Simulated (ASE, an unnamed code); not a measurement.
A thermal frame of NiSi2 (fluorite type), cell Si64Ni32, started from the crystal [in the CHGNet run: it stayed crystalline; mean temperature 301 K (target 300 K); density 4.73 g/cm³], from MD with the machine-learned potential CHGNet 0.3.0 in ASE at 300 K. The numbers are results of r2SCAN (plane waves, PAW; the unnamed code), not measurements.

```yaml
plane_wave_cutoff: 500 eV
k-points: one point, (1/4, 1/4, 1/4)
Fermi-Dirac width: 0.086 eV
spin: not polarised; no spin-orbit coupling
```

A check of the k-sampling: on the last frame of the same run a denser mesh moved the PBE forces by 0.044 eV/Å rms, the static pressure by -0.17 GPa and the free energy by -5 meV/atom. CHGNet's forces on these frames are only 0.42 times the DFT ones, so the atoms are displaced more than DFT's own dynamics would at this temperature.

```xyz
96
Lattice="10.8907 0.0000 0.0000 0.0000 10.8907 0.0000 0.0000 0.0000 10.8907" Properties=species:S:1:pos:R:3:forces:R:3 pbc="T T T"
Si    1.4056    4.4284    4.0169   1.004  -0.851  -0.411
Si    1.6034    1.5338    3.7634  -1.783  -0.719   0.038
Ni    0.2750    0.3116   -0.3811  -1.116  -0.014   1.106
Si    1.6099    1.6431    1.0678  -0.509  -0.106   0.378
Si    1.4900    4.2720    1.1339   0.185   0.458   0.321
Ni    0.1829    2.9087    2.5745   0.522   0.641   0.229
Si    4.1834    4.4032    1.2873   0.867  -0.197   0.305
Si    4.2778    1.6316    1.3188  -0.298  -0.048   0.007
Ni    2.7391    0.0191    2.2594  -0.181   0.632   0.814
Si    4.0152    1.3801    3.7994   1.797   0.452   0.128
Si    4.2567    4.1937    3.8543  -0.712   0.239   0.130
Ni    3.1390    3.0264   -0.0754  -1.479  -0.158  -0.717
Si    1.5679    4.4679    9.4244  -0.217  -1.352  -0.394
Si    1.7555    1.6260    9.4271  -0.746   0.169  -1.135
Ni    0.0904   -0.0683    5.3616  -0.071   0.256  -0.749
Si    1.5966    1.1475    6.4088  -0.060   0.793   1.677
Si    1.4675    4.1772    6.5883   0.906   0.192  -0.353
Ni    0.3804    2.6234    7.8326  -0.799   0.584   0.499
Si    4.2256    4.0536    6.4362  -0.161   0.572   1.125
Si    4.3642    1.5072    6.5070  -0.946  -0.598   1.075
Ni    2.9153   -0.0099    7.9925   0.750   0.649   0.124
Si    4.1866    1.5634    9.2893   0.779  -0.001  -0.231
Si    4.3857    4.1995    9.3248  -0.512   0.108  -0.795
Ni    2.7747    2.6446    5.3008   0.908   1.274  -1.088
Si    1.4727    9.6688    3.6977  -0.160   0.213   0.984
Si    1.4584    7.1502    3.7136   0.152   0.038   1.301
Ni    0.0069    5.6193   -0.2397   0.703   0.065  -0.179
Si    1.3352    7.1170    1.2243   0.612  -1.153  -0.412
Si    1.4535    9.5531    0.7555  -0.364   1.106   3.249
Ni   -0.0933    8.4304    2.5096   0.437  -0.196  -0.415
Si    4.2706    9.6501    1.1826  -0.432  -0.423   0.269
Si    4.3558    6.9538    1.1420  -0.478  -0.041   0.357
Ni    2.8214    5.7127    2.6880   0.456  -0.302  -1.060
Si    4.3164    7.0519    4.0652  -0.826  -0.504  -0.987
Si    4.0937    9.8520    3.9727   0.653  -1.067  -0.928
Ni    2.8366    8.1557   -0.2182   1.114   0.099  -0.212
Si    1.5427    9.7721    9.3691  -0.134  -0.848  -1.695
Si    1.5254    7.0269    9.2120  -0.100  -1.172   0.507
Ni    0.2469    5.8655    5.2975  -0.205  -0.144  -0.494
Si    1.6328    7.1185    6.6428  -0.954  -1.748   0.208
Si    1.6000    9.4359    6.7275  -1.100   2.520  -0.044
Ni   -0.0019    8.2665    8.1647   0.209   0.797  -0.359
Si    4.4074    9.6208    6.8058  -0.363  -0.067  -0.712
Si    4.1425    6.9757    6.5380   1.107  -0.525   0.700
Ni    2.9442    5.4774    7.9162  -0.047   0.402  -0.481
Si    4.2299    6.8854    9.3163  -0.334  -0.967   0.624
Si    4.2902    9.5881    9.4272  -0.330   0.168  -0.140
Ni    2.9768    8.4173    5.2682  -0.854   0.209  -0.095
Si    6.9179    4.2715    3.9316   0.897   0.367   0.049
Si    7.1369    1.6360    4.2573  -1.009  -0.487  -2.333
Ni    5.3651    0.2931   -0.0607   1.109  -0.785  -0.921
Si    6.9066    1.5406    1.1317   0.509   0.290   0.305
Si    7.0584    4.0741    1.2109  -0.507   0.394  -0.074
Ni    5.7730    2.8064    2.7788  -1.195  -0.556  -0.881
Si    9.6121    4.2910    1.0351   0.562  -0.362   1.129
Si    9.7266    1.6417    1.3927  -0.205  -0.933  -1.068
Ni    8.2463    0.3406    2.6657   0.333   0.018  -0.186
Si    9.6692    1.5623    4.0143   0.796   0.188  -0.106
Si    9.7727    4.4437    3.8097  -0.418  -0.567   0.684
Ni    8.5738    2.8000   -0.2141  -2.824   0.033   0.527
Si    6.9246    4.1694    9.1681   1.118  -0.227   1.059
Si    6.8437    1.3124    9.3600  -0.095   2.087   0.548
Ni    5.6030    0.0299    5.3432   0.428   0.784  -0.935
Si    7.0806    1.5273    6.5561  -0.022  -0.057   0.548
Si    6.9552    4.3156    6.6790   0.370  -0.328  -1.241
Ni    5.7922    2.7748    7.8177  -1.632   0.129   0.943
Si    9.9303    4.2904    6.6047  -0.554  -0.094  -0.046
Si    9.6160    1.3023    6.6907   0.683   1.270   0.035
Ni    8.0475    0.0722    8.0320   1.922   0.361  -0.733
Si    9.6723    1.6483    9.2698   0.965  -2.032  -0.813
Si    9.6402    4.0758    9.1778   1.263   0.888   0.211
Ni    8.4318    3.1551    5.2445   0.808  -0.320   1.011
Si    7.0487    9.7263    3.8423  -0.834  -0.070   0.768
Si    6.9526    7.0128    3.7748  -0.092  -0.466   0.963
Ni    5.7396    5.3986   -0.1981  -0.157   0.764   0.436
Si    6.8904    6.9699    1.1087   0.236   0.321   0.451
Si    6.9690    9.8769    1.2601  -1.283   0.108   0.903
Ni    5.5329    8.3656    2.7446   0.164   0.635  -1.489
Si    9.6707    9.9900    1.2458  -0.058  -0.518  -0.355
Si    9.7063    6.7908    1.2861  -0.283   1.733  -0.918
Ni    8.2965    5.6543    2.4667  -0.502  -0.586   0.849
Si    9.5467    7.0564    3.9749   0.910  -0.295  -0.237
Si    9.5901    9.6812    4.0130   0.264   0.332  -1.092
Ni    8.0885    8.6110   -0.0121   1.228  -0.799  -0.659
Si    6.8449    9.7869    9.4111  -0.638  -1.468   0.178
Si    7.0156    6.7839    9.3378  -0.186   0.741  -0.064
Ni    5.5048    5.5163    5.2279   0.627   0.478   0.273
Si    6.9206    6.8244    6.4704   0.420   0.921   1.091
Si    6.9814    9.6078    6.5474  -1.200  -0.319   1.017
Ni    5.5538    8.1106    8.1139   1.266   0.646  -0.977
Si    9.5194    9.7240    6.7340   1.066  -1.317   0.501
Si    9.7257    6.9820    6.6565  -0.380   0.291   0.082
Ni    8.4806    5.5125    7.8995  -0.912   0.655   0.459
Si    9.3882    7.1599    9.7088   1.180  -0.432  -1.406
Si    9.6224    9.7278    9.4268  -0.184   0.342  -0.081
Ni    8.3330    8.3840    5.3341  -0.844  -1.190  -0.477
```

| Item | Value |
|---|---|
| free energy on this k-sampling (the code's own zero, frozen cores included) | -227970.9 eV |
| static pressure (no kinetic part) | -0.85 GPa |
| rms force component | 0.808 eV/Å |
| largest force | 3.45 eV/Å on atom 29 |
